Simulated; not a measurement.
## WS2, stacking variants

The parent structure is WS2 in the 2H-MoS2 type structure (space group P6_3/mmc, No. 194; a = 3.170 Å, c = 12.492 Å; layered, stacked along the Cartesian z axis).

Each stacking is fully relaxed; shifts [u, v] are in units of the layer's in-plane vectors (at 120° in hexagonal layers), while a₁, a₂ are such vectors taken at 60°. With the second layer turned by 180°, the shift (a₁+a₂)/3 puts S over S, and 2(a₁+a₂)/3 puts W over W.

Method: r2SCAN+rVV10, PAW, cutoff 500 eV, scalar-relativistic without spin-orbit coupling.

Notes on the quantities. energy relative to the base: σ→0; gap character: in this cell's own zone, which can be folded.

```csv
case,shortest interatomic distance,density,energy relative to the base,band gap,gap character
base,2.407 Å,7.58 g/cm³,0 meV/atom,1.13 eV,"indirect, Γ → K–Γ (47 % along)"
"one layer a cell, next layer shifted by [0, 0], start P-6m2",2.406 Å,6.93 g/cm³,+24 meV/atom,1.49 eV,"indirect, A → k = (0.167, 0.167, 0) in the run's primitive reciprocal basis"
"one layer a cell, next layer shifted by (a₁+a₂)/3, start R3m",2.407 Å,7.58 g/cm³,+1 meV/atom,1.16 eV,"indirect, T → Γ–S₀ (50 % along)"
"two layers a cell, second turned by 180° and shifted by (a₁+a₂)/3, start P6_3/mmc",2.406 Å,6.96 g/cm³,+24 meV/atom,1.48 eV,–
"two layers a cell, second turned by 180° and shifted by 2(a₁+a₂)/3, start P6_3/mmc",2.407 Å,___,___,___,"indirect, Γ → K–Γ (47 % along)"
"two layers a cell, second shifted by (a₁+a₂)/3, start P-6m2",2.407 Å,7.57 g/cm³,+1 meV/atom,1.16 eV,"indirect, Γ → K–Γ (47 % along)"
```

### Question
What belongs in the blanks?

### Answer

- two layers a cell, second turned by 180° and shifted by 2(a₁+a₂)/3, start P6_3/mmc, density: 7.48 g/cm³
- two layers a cell, second turned by 180° and shifted by 2(a₁+a₂)/3, start P6_3/mmc, energy relative to the base: +6 meV/atom
- two layers a cell, second turned by 180° and shifted by 2(a₁+a₂)/3, start P6_3/mmc, band gap: 1.22 eV

Spin-orbit coupling, missing from the scalar runs, can matter with W. Stability against distortions was not tested. k-point labels follow each cell's own Brillouin zone.
